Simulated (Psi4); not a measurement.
Psi4 1.11, PBE/def2-svp: [SiH3][Si@@H]1C=N[SiH2][SiH2]C1, 18 atoms. The geometry is a generated start, not checked to be a minimum at this level.

```yaml
task: gradient
method: pbe
basis: def2-svp
memory: 7 GB
scf_type: df (default)
guess: auto, which took SAD (default)
diis_max_vecs: 10 (default)
scf_initial_accelerator: adiis (default)
e_convergence: 1e-08 (default)
d_convergence: 1e-08 (default)
basis functions (reference run): 169
grid points (reference run): 3218506
```

```xyz
18

Si    -2.9624    -0.6415    -0.0189
Si    -0.8560     0.1835    -0.5137
C      0.1568    -1.2461    -1.2070
N      1.4199    -1.5208    -1.1035
Si     2.5886    -0.5794    -0.2239
Si     1.6223     1.3686     0.6275
C     -0.1390     0.9283     1.0396
H     -3.8331     0.4560     0.4798
H     -3.5765    -1.2384    -1.2340
H     -2.8589    -1.6838     1.0358
H     -0.9926     1.2509    -1.5445
H     -0.4488    -1.9478    -1.8062
H      3.7225    -0.2528    -1.1222
H      3.0553    -1.4135     0.9103
H      2.3292     1.8428     1.8481
H      1.6436     2.4650    -0.3798
H     -0.1706     0.2121     1.8673
H     -0.7002     1.8168     1.3454
```
Charge 0, spin multiplicity 1.

The reference run has dft_radial_points = 200, dft_spherical_points = 974, dft_pruning_scheme = none (default); it is not itself proven converged. One run each, on a shared machine, so no times are given.

Settings tried, all else as in the reference:
- dft_radial_points = 25, dft_spherical_points = 50
- dft_radial_points = 99, dft_spherical_points = 590, dft_pruning_scheme = treutler
- dft_radial_points = 35, dft_spherical_points = 110
- dft_radial_points = 75 (default), dft_spherical_points = 302 (default), dft_pruning_scheme = robust
- dft_radial_points = 75 (default), dft_spherical_points = 302 (default)
- dft_radial_points = 150, dft_spherical_points = 770
- dft_radial_points = 99, dft_spherical_points = 590
- dft_radial_points = 75 (default), dft_spherical_points = 434
- dft_radial_points = 50, dft_spherical_points = 194
- dft_radial_points = 75 (default), dft_spherical_points = 302 (default), dft_pruning_scheme = treutler

Q: Which of these stay within 10 meV/atom in energy, 100 meV/Å in forces (largest component) of the reference run?

A: Within it: dft_radial_points = 150, dft_spherical_points = 770; dft_radial_points = 99, dft_spherical_points = 590; dft_radial_points = 75 (default), dft_spherical_points = 434; dft_radial_points = 75 (default), dft_spherical_points = 302 (default), dft_pruning_scheme = robust; dft_radial_points = 75 (default), dft_spherical_points = 302 (default); dft_radial_points = 50, dft_spherical_points = 194; dft_radial_points = 99, dft_spherical_points = 590, dft_pruning_scheme = treutler; dft_radial_points = 75 (default), dft_spherical_points = 302 (default), dft_pruning_scheme = treutler; dft_radial_points = 35, dft_spherical_points = 110. Outside: dft_radial_points = 25, dft_spherical_points = 50.

| setting | grid points | energy against the reference | difference in forces (largest component) |
|---|---|---|---|
| the reference | 3218506 | — | — |
| dft_radial_points = 150, dft_spherical_points = 770 | 1920352 | under 0.001 meV/atom | 0.19 meV/Å |
| dft_radial_points = 99, dft_spherical_points = 590 | 974449 | under 0.001 meV/atom | 0.31 meV/Å |
| dft_radial_points = 75 (default), dft_spherical_points = 434 | 545802 | −0.0013 meV/atom | 0.61 meV/Å |
| dft_radial_points = 75 (default), dft_spherical_points = 302 (default), dft_pruning_scheme = robust | 258827 | −0.022 meV/atom | 4.1 meV/Å |
| dft_radial_points = 75 (default), dft_spherical_points = 302 (default) | 380037 | −0.023 meV/atom | 4.1 meV/Å |
| dft_radial_points = 50, dft_spherical_points = 194 | 165562 | −0.42 meV/atom | 8.4 meV/Å |
| dft_radial_points = 99, dft_spherical_points = 590, dft_pruning_scheme = treutler | 500573 | −0.041 meV/atom | 12 meV/Å |
| dft_radial_points = 75 (default), dft_spherical_points = 302 (default), dft_pruning_scheme = treutler | 206555 | −0.054 meV/atom | 12 meV/Å |
| dft_radial_points = 35, dft_spherical_points = 110 | 65995 | −4.5 meV/atom | 25 meV/Å |
| dft_radial_points = 25, dft_spherical_points = 50 | 21509 | +63 meV/atom | 180 meV/Å |

Total energies are compared; such shifts often cancel in part in energy differences. The gradients leave out the derivatives of the grid weights. Also tried and not ranked: dft_radial_points = 99, dft_spherical_points = 590, dft_pruning_scheme = robust (same energy as a listed run). The tolerance is a choice made for this comparison.
